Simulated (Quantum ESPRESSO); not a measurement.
**One base run on LaBRh3 (Pm-3m, 5 atoms in the cell) and variants with one or two settings moved**

```yaml
crystal:
  lattice:
    - [4.25600, 0.00000, 0.00000]
    - [0.00000, 4.25600, 0.00000]
    - [0.00000, 0.00000, 4.25600]
  atoms:
    - { symbol: La, position: [0.00000, 0.00000, 0.00000] }
    - { symbol: Rh, position: [0.00000, 0.50000, 0.50000] }
    - { symbol: Rh, position: [0.50000, 0.00000, 0.50000] }
    - { symbol: Rh, position: [0.50000, 0.50000, 0.00000] }
    - { symbol: B, position: [0.50000, 0.50000, 0.50000] }
```

Base run A: PBEsol, GBRV 1.5 ultrasoft (PBESOL) pseudopotentials (Quantum ESPRESSO), self-consistent single point.

Its settings: ecutwfc = 40 Ry; ecutrho = 320 Ry; occupations = smearing; smearing = cold; degauss = 0.0099958 Ry; potentials = {La: la_pbesol_v1.uspp.F.UPF, Rh: rh_pbesol_v1.4.uspp.F.UPF, B: b_pbesol_v1.4.uspp.F.UPF}; K_POINTS = automatic 8 8 8 0 0 0; conv_thr = 1e-10 Ry; mixing_beta = 0.5.

The starting cell comes from a database of published, mostly measured structures (it also holds non-ambient and calculated ones), without a prior relaxation at this level. Spin polarisation is off. In the base run, with a pressure of about -5 GPa the cell is away from its equilibrium volume at this level.

ΔF is the free energy per atom less that of run A. A dash stands where there is no value to compare (another energy zero or no entropy term, no result, no spin, no clean gap, or a mesh too coarse for one). Total energies depend on the potentials, the functional and any Hubbard or dispersion term, so they are compared only between runs that share all of them.

Run H samples the zone with one k-point, far too few for so small a cell.

```tsv
run	change	ΔF (meV/atom)	pressure (GPa)	k-points
A	base	0.00	-4.95	35
B	pseudopotentials: {La: la_pbesol_v1.uspp.F.UPF, Rh: rh_pbesol_v1.4.uspp.F.UPF, B: b_pbesol_v1.4.uspp.F.UPF} → {La: la_pbe_v1.uspp.F.UPF, Rh: rh_pbe_v1.4.uspp.F.UPF, B: b_pbe_v1.4.uspp.F.UPF}; input_dft: default → vdw-df-cx [vdW-DF-cx]	–	-3.85	35
C	nbnd: default → 31	0.00	-4.95	35
D	degauss: 0.0099958 Ry → 0.02205 Ry; K_POINTS: automatic 8 8 8 0 0 0 → automatic 5 5 5 0 0 0	4.7	-4.92	10
E	ecutwfc: 40 Ry → 16 Ry; ecutrho: 320 Ry → 128 Ry	36142.3	-966.62	35
F	ecutrho: 320 Ry → 200 Ry	0.00	-4.95	35
G	mixing_beta: 0.5 → 0.8	0.00	-4.96	35
H	K_POINTS: automatic 8 8 8 0 0 0 → gamma	1185.5	2.03	1
```

Run E against A: The free energy rises by 36.1 eV/atom and the pressure goes from -4.95 to -966.6 GPa. Both shifts are artefacts of a cutoff far too low for these potentials.

Run D against A: The free energy rises by 4.7 meV/atom and the pressure moves little (-4.95 to -4.92 GPa).
